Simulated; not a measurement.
Surface energy of the (110) surface of zinc-blende GaN (a metastable polymorph) in its 1x1 cell (cut with top plane Ga + N, bottom plane Ga + N), outermost plane spacing 1.61 Å in the ideal cut, worked from total energies, which count from the potentials' own zero.

The numbers are results of PBE (plane waves to 420 eV, PAW), not measurements.

Model: 16-atom slab, Ga8N8, 11.3 Å thick at the start, 8x6x1 mesh, Fermi-Dirac 0.025 eV, dipole correction, all atoms relaxed; held to the start's symmetry, so lower structures may exist; no spin, no spin-orbit, no U.

```csv
quantity,value
"slab, Ga8N8",-33340.1579 eV
"bulk cell, GaN, on the slab's in-plane mesh",-4167.9078 eV
area of one face,14.630 Å²
```

Task: What surface energy follows, as the mean over the slab's two faces?

Result: the slab holds N = 8 bulk cells, so E(slab) − N·E(bulk) = 3.105 eV. Divided by 2A = 29.26 Å² this is 106.1 meV/Å², and with 1 eV/Å² = 16.02 J/m², γ = 1.70 J/m².
